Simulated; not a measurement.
Input:

```
GaN
1.0
    0.00000     2.27425     2.29699
    2.27425     0.00000     2.29699
    2.27425     2.27425     0.00000
Ga N
1 1
Cartesian
  0.00000   0.00000   0.00000
  1.13713   1.13713   1.14850
```

No spin polarisation.

All numbers come from an electronic-structure code, PBE, PAW, cutoff 420 eV, without spin-orbit coupling. Γ-centred 12×12×12 mesh, Fermi–Dirac width 0.05 eV.

**Question.** Predict the stress and band gap.

**Answer.** The stress (xx, yy, zz, yz, xz, xy; compression positive) is (-1.26, -1.26, -2.51, 0.00, 0.00, 0.00) GPa. The band gap comes out as 1.46 eV.

The cells carry an imposed strain or load. Whether these cells are dynamically stable was not tested. The cell was made from GaN in the zinc blende structure (space group F-43m, No. 216) by this change: uniaxial strain ε_zz = +1.00 %. This is not the structure that GaN has at room temperature and ambient pressure.
